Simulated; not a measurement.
## (AlSb)7/(InAs)5 zinc blende (001) superlattice on InP

A (001) superlattice of 7 double layers of AlSb and 5 of InAs (both in the zinc blende type), in-plane lattice that of InP; the cell holds Al7Sb7In5As5; its two interfaces are unlike, and offsets are their mean.

The numbers are results of PBE (plane waves to 420 eV, PAW), not measurements. Scalar-relativistic, without spin–orbit coupling; with elements this heavy it can move edges by tenths of an eV. Its k-point mesh 7×7×1, Fermi–Dirac width 0.01 eV.

period: 38.63 Å
in-plane lattice vector: 4.215 Å
strain of bulk AlSb held on this lattice, in plane and along the normal: -4.25 %, then +3.82 %
strain of bulk InAs held on this lattice, in plane and along the normal: -3.66 %, then +3.74 %
PBE gap of the superlattice over the mesh and listed points off it: 0.06 eV

```yaml
crystal:
  lattice:
    - [4.21475, 0.00000, 0.00000]
    - [0.00000, 4.21475, 0.00000]
    - [0.00000, 0.00000, 38.62887]
  atoms:
    - { symbol: Al, position: [0.00000, 0.00000, 0.99786] }
    - { symbol: Sb, position: [0.50000, 0.00000, 0.03970] }
    - { symbol: Al, position: [0.50000, 0.50000, 0.08141] }
    - { symbol: Sb, position: [0.00000, 0.50000, 0.12326] }
    - { symbol: Al, position: [0.00000, 0.00000, 0.16508] }
    - { symbol: Sb, position: [0.50000, 0.00000, 0.20691] }
    - { symbol: Al, position: [0.50000, 0.50000, 0.24873] }
    - { symbol: Sb, position: [0.00000, 0.50000, 0.29057] }
    - { symbol: Al, position: [0.00000, 0.00000, 0.33239] }
    - { symbol: Sb, position: [0.50000, 0.00000, 0.37423] }
    - { symbol: Al, position: [0.50000, 0.50000, 0.41606] }
    - { symbol: Sb, position: [0.00000, 0.50000, 0.45788] }
    - { symbol: Al, position: [0.00000, 0.00000, 0.49977] }
    - { symbol: Sb, position: [0.50000, 0.00000, 0.54103] }
    - { symbol: In, position: [0.50000, 0.50000, 0.58856] }
    - { symbol: As, position: [0.00000, 0.50000, 0.62997] }
    - { symbol: In, position: [0.00000, 0.00000, 0.67158] }
    - { symbol: As, position: [0.50000, 0.00000, 0.71311] }
    - { symbol: In, position: [0.50000, 0.50000, 0.75461] }
    - { symbol: As, position: [0.00000, 0.50000, 0.79615] }
    - { symbol: In, position: [0.00000, 0.00000, 0.83762] }
    - { symbol: As, position: [0.50000, 0.00000, 0.87913] }
    - { symbol: In, position: [0.50000, 0.50000, 0.92057] }
    - { symbol: As, position: [0.00000, 0.50000, 0.96263] }
```
